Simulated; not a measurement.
# Surface dipole against coverage: Na on fcc Ir (100)

One Na atom in each cell of a four-layer slab of fcc Ir (100), started at a fourfold hollow site; the face is kept unreconstructed (1×1), though the real clean face reconstructs to a quasi-hexagonal top layer; the adatom and the upper two layers relax, with a dipole correction. Δφ is the change of the top face's work function against the clean slab's 5.53 eV. By the Helmholtz relation an adatom's dipole is μ = |Δφ|/(0.377 eV × n) in debye, for n adatoms per nm². In Topping's model neighbouring dipoles depolarise each other, so that 1/μ = (1 + 9α·n^(3/2))/μ0 is a line in x = n^(3/2). These are PBE (plane waves to 420 eV, PAW) values and carry that method's errors. All cells sample the k points of the 1×1 cell's 12×12×1 mesh, with Fermi-Dirac smearing of 0.1 eV (energies taken to zero smearing), without spin polarisation or spin-orbit coupling.

```
cell  x (nm⁻³)  1/μ (1/D)  n (nm⁻²)  Δφ (eV)
----  --------  ---------  --------  -------
4×3       1.17      0.279      1.11    -1.50
3×3       1.80      0.290      1.48    -1.92
4×2       2.16      0.305      1.67    -2.06
3×2       3.31      0.323      2.22    -2.59
2×2       6.10          ?      3.34        ?
```

Q: Fit 1/μ against x with a straight line, and predict the withheld value at x = 6.10.

A: With u = x - 2.1, the rows have u = -0.9300, -0.3000, 0.0600, 1.2100. Means: u 0.010000, 1/μ 0.2992. About the means, the sum of products is 0.050690 and the sum of squares of u is 2.4222; the slope is their ratio. Least squares gives 1/μ = 0.2990 + 0.02093·u. Residuals (row less fit): -0.0005, -0.0027, 0.0047, -0.0013; standard error 0.0040 (degrees of freedom: 2). At x = 0 the line gives 1/μ0 = 0.255, so a lone adatom carries about 3.9 D, its positive end outward; slope over intercept is 9α, which puts α at roughly 9.1 Å³, a figure that hangs on Δφ's last digit. At the withheld row, u = 4.0000, so 1/μ = 0.2990 + 0.02093 × 4.0000 = 0.3827 1/D. The calculation gives 0.374 1/D, 0.0087 1/D below the prediction (9.2 % of the range of 1/μ in the table). The row lies outside the fitted rows, so this is an extrapolation.

The model takes a square or triangular net of point dipoles; the 4×2, 3×2 and 4×3 nets are stretched, and dense layers bond among themselves. Only series are tabulated where Δφ keeps its sign and exceeds 0.12 eV, and the fitted rows scatter about the line by under a tenth of the table's range (standard error).

As a change of work function, the prediction is 0.377 × 3.34/0.383 = 3.29 eV in size, against 3.36 eV from the run.

Each row is one calculation, so residuals can be the form's limits or numerical noise.
